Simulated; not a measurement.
How the smallest direct gap on the k points sampled of antifluorite Na2Te moves with the method

No measured value is used here.

| level (code) | value (eV) | cell (Å³/atom) |
|---|---|---|
| LDA | 2.06 | 29.98 |
| r²SCAN+rVV10 | 2.64 | 31.62 |
| G0W0@HSE06 | 3.93 | 32.81 |
| G0W0@PBEsol | 3.39 | 32.81 |
| G0W0@r²SCAN | 3.82 | 32.81 |

Computed values are for a static lattice. Levels without +SOC have no spin–orbit coupling; where heavier elements are present it shifts gaps, mostly down, and can invert bands.  G0W0@HSE06: GW on a hybrid start was not checked against another program. Values are at a fixed cell, not relaxed at this level and not confirmed as the measured one; LDA at the level's own equilibrium cell; r²SCAN+rVV10 at the level's own relaxed cell. Cutoffs differ between the levels. The program's density-functional and Hartree–Fock values are scalar-relativistic unless marked +SOC, with PAW data made under PBE.

The program is a quantum-chemistry and plane-wave code.
